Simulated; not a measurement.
Density of states of LiMo$_{3}$Se$_{3}$ (P6_3/m) near the Fermi level, the program with PBEsol, rigid bands.

```
E − E_F (eV) | states/eV/cell
    -1.95 | ############################# 21.8
    -1.85 | ###################### 16.7
    -1.75 | ########################## 19.5
    -1.65 | ######################### 18.6
    -1.55 | ################# 13.2
    -1.45 | ################## 13.3
    -1.35 | ########### 8.29
    -1.25 | ########## 7.55
    -1.15 | ####### 5.43
    -1.05 | # 0.78
    -0.95 | # 0.69
    -0.85 | # 0.66
    -0.75 | # 0.63
    -0.65 | # 0.61
    -0.55 | # 0.58
    -0.45 | # 0.57
    -0.35 | # 0.56
    -0.25 | # 0.54
    -0.15 | # 0.53
    -0.05 | # 0.52
     0.05 | # 0.53
     0.15 | #### 3.29
     0.25 | ######## 5.99
     0.35 | ####### 5.24
     0.45 | ########## 7.40
     0.55 | ########### 8.04
     0.65 | ################ 11.8
     0.75 | ######################## 18.1
     0.85 | ##################### 16.0
     0.95 | ########################### 20.4
     1.05 | ####################### 17.3
     1.15 | ######## 6.19
     1.25 | ######## 5.68
     1.35 | ######## 5.66
     1.45 | ####### 5.11
     1.55 | ########## 7.31
     1.65 | ################## 13.4
     1.75 | ###################### 16.6
     1.85 | ############################## 22.6
```

### Question
With 14 atoms a cell, what bare Sommerfeld coefficient γ = (π²/3) k_B² N(E_F) follows?

### Answer
N(E_F) ≈ 0.56 states/eV a cell at 300 K, so γ ≈ 0.094 mJ/(mol of atoms·K²), before many-body enhancement (phonons, spin fluctuations, correlation).

### Question
How far does the Fermi level move in a rigid band for 0.1 electron a cell added or removed?

### Answer
105 meV and -189 meV.

A metal at this level (no band gap); rigid bands, thermally averaged at 300 K, both spins. Spin-orbit coupling is left out. Geometry: cell and atoms relaxed with PBEsol.

Computed structure with no diffraction record at hand here (it may be known, metastable or hypothetical): LiMo3Se3 (P6_3/m).
